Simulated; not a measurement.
The parent structure is BaHfO3 in the cubic perovskite structure (space group Pm-3m, No. 221).

```xyz
5
Lattice="4.1575 0.0000 0.0000 0.0000 4.1575 0.0000 0.0000 0.0000 4.1575" Properties=species:S:1:pos:R:3 pbc="T T T"
Ba     0.0000     0.0000     0.0000
Hf     2.0788     2.0788     2.0788
O      2.0788     0.0000     2.0788
O      0.0000     2.0788     2.0788
O      2.0788     2.0788     0.0000
```

Cartesian axes are those of the cell as printed.

Calculations: PBEsol (plane waves to 420 eV, PAW, no spin-orbit coupling).

The change: biaxial strain +0.60 %, plane normal [001], relaxed out of plane (Cartesian); in-plane vectors clamped, the third vector and the atoms free.

Question: How does this affect the electron mass?

Answer: The electron mass comes out as 2.2 mₑ out of plane, 0.33 mₑ in plane (at Γ).

Question: What happens to the out-of-plane strain?

Answer: The out-of-plane strain comes out as -0.28 %.

With Hf present, leaving out spin-orbit coupling can change the band edges. The levels and masses belong to the bands next to the band gap. Effective masses come from finite differences of ±0.01 Å⁻¹. Stability against distortions was not tested.

The program is an electronic-structure code.
